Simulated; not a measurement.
Consider ZnSiP$_{2}$ in the chalcopyrite structure (space group I-42d, No. 122; a = 5.419 Å, c = 10.539 Å). Axes: x, y, z lie along a, b, c of the conventional cell.

One thing is altered: uniaxial stress, 8 GPa tension along z; all other stress components relax to zero.

Levels (PAW): PBE (420 eV, without spin-orbit coupling); PBE+SOC (420 eV, with spin-orbit coupling).

The geometry is relaxed with PBE.

| Property | Result |
|---|---|
| PBE lowest conduction level above the VBM at special points | M 1.39 eV; S 1.47 eV; S₀ 1.47 eV; X 1.52 eV |
| PBE valence-band top at Γ | 0.00, 0.00, -0.37 eV |
| PBE smallest direct gap | 1.78 eV |

Q: Predict the lowest conduction level above the VBM at special points, valence-band top at Γ and smallest direct gap from PBE+SOC.

A: The lowest conduction level above the VBM at special points changes from M 1.39 eV; S 1.47 eV; S₀ 1.47 eV; X 1.52 eV to M 1.37 eV; S 1.45 eV; S₀ 1.45 eV; X 1.50 eV; the valence-band top at Γ (three highest Kramers pairs, from the VBM) goes from 0.00, 0.00, -0.37 eV to 0.00, -0.04, -0.39 eV; the smallest direct gap shrinks by 0.02 eV to 1.76 eV.

Single points use the geometry relaxed with PBE. The spin-orbit shifts are approximate. Load acts through the strain it causes; cell and atoms are relaxed under it. Beyond what the load breaks, stability against distortions was not tested.
